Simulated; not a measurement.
Terminations of the (111) surface of germanium, measured from the surface 'H on every dangling bond'. Atoms come from or go to: B: alpha boron, C: graphite, Cl: ½ Cl2(g), F: ½ F2(g), Ge: germanium, H: ½ H2(g), S: ⅛ S8(g), Si: silicon. ΔE is the energy of forming the row's surface from that one (negative: more stable at these reservoirs); the vacuum level's shift is aligned on the shared bottom. No zero-point or thermal terms. These are constructed structures in small cells; real faces may alloy, dewet or reconstruct in larger ones, and not all known structures of the face are among them. Slabs of about 15 Å with all that they carry, Fermi-Dirac smearing of 0.025 eV. Bottom of the slabs: built like the top, H on every dangling bond, free. Relaxed from the named starts with such symmetry as they have, on meshes of like density; energies extrapolated to zero smearing; no spin-orbit coupling, no U. Spin-polarised runs, if any, are marked in brackets, and their order is one that fits the cell; the others ran without spin. That holds for the uncapped faces with Si, whose dangling bonds may also carry moments: their energies may lie too high, and their differences from the spin-polarised uncapped germanium face aren't the effect of silicon alone. Where a second, spin-polarised start was run, the lower counts. A dash marks a value that is undefined for that row (no clear gap, or no work function of a gapped slab) or was not read reliably on its mesh.

The numbers are results of PBE (plane waves to 420 eV, PAW), not measurements.

| surface | atoms added per 1x1 | ΔE per 1x1 (eV) | shift of the vacuum level (eV) | work function (eV) |
|---|---|---|---|---|
| C on one of 4 atoms under the surface, H on every dangling bond | +0.25 C, -0.25 Ge | 0.62 | 0.04 | 4.45 |
| no caps [spin, 2.6 μB a cell] | -1 H | 0.72 | 0.07 | 4.41 |
| Cl on a one-bond Ge at depth 0.0 Å, H on the other 3 dangling bonds | +0.25 Cl, -0.25 H | [?] | 0.66 | – |
| Si on all surface atoms, no caps | -1 Ge, -1 H, +1 Si | [?] | 0.28 | 4.61 |
| Si on one of 4 surface atoms, H on every dangling bond | -0.25 Ge, +0.25 Si | -0.02 | -0.02 | – |
| F on every dangling bond | +1 F, -1 H | -2.96 | 2.78 | – |
| Si on all atoms bonded under the surface atoms, Cl on every dangling bond | +1 Cl, -1 Ge, -1 H, +1 Si | [?] | 1.71 | – |
| Si on one of 4 surface atoms, no caps | -0.25 Ge, -1 H, +0.25 Si | [?] | 0.25 | 4.72 |
| C on one of 4 surface atoms, H on every dangling bond | +0.25 C, -0.25 Ge | 0.41 | -0.03 | 4.41 |
| B on one of 4 atoms under the surface, no caps (like top atoms buckled by 1.2 Å) [spin start, no net moment] | +0.25 B, -0.25 Ge, -1 H | 0.81 | -0.22 | – |
| SH on every dangling bond | +1 S | -0.63 | 0.70 | – |
| H on every dangling bond | none | 0.00 | 0.00 | – |

### Question
Fill in the missing entries.

### Answer

- Cl on a one-bond Ge at depth 0.0 Å, H on the other 3 dangling bonds, ΔE per 1x1 (eV): -0.38
- Si on all surface atoms, no caps, ΔE per 1x1 (eV): 1.05
- Si on all atoms bonded under the surface atoms, Cl on every dangling bond, ΔE per 1x1 (eV): -1.29
- Si on one of 4 surface atoms, no caps, ΔE per 1x1 (eV): 0.76
